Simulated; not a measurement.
What biaxial strain −0.76 %, plane normal [001], relaxed out of plane does to TiTe2

Base system: TiTe2 in the CdI2 type structure (space group P-3m1, No. 164; a = 3.618 Å, c = 6.225 Å; layered, stacked along the Cartesian z axis). Axes: x lies along a and z along c of the hexagonal cell.

One thing is altered: biaxial strain −0.76 %, plane normal [001], relaxed out of plane (Cartesian); in-plane vectors clamped, the third vector and the atoms free.

The values are results of Kohn–Sham DFT with the PBEsol-D3(BJ) functional, run with PAW and 420 eV plane waves, without spin-orbit coupling, not measurements. k-mesh 15×15×8 (Γ-centred); smearing 0.05 eV (Fermi–Dirac).

The volume per atom falls by 0.23 Å³ (23.52 Å³ → 23.29 Å³) and the shortest interatomic distance shrinks by 0.005 Å (2.712 Å → 2.707 Å). The pressure (mean of the normal stresses, compression positive) goes from zero to 0.6 GPa and the band gap remains zero. The out-of-plane strain amounts to +0.53 % (rough) and the mean in-plane stress (compression positive) comes out as +0.9 GPa (rough).

Final structure (turned so that z lies along the plane normal):

```xyz
3
Lattice="3.5903 0.0000 0.0000 1.7951 3.1093 0.0000 0.0000 0.0000 6.2578" Properties=species:S:1:pos:R:3 pbc="T T T"
Ti     0.0000     0.0000     0.0000
Te     1.7951     1.0364     1.7418
Te     3.5903     2.0728     4.5160
```

Without a gap, meshes like the base's 15×15×8 leave anisotropic stresses uncertain by several tenths of a GPa, and small strain energies with them. No phonon test of stability was made. The final runs are not spin-polarised.
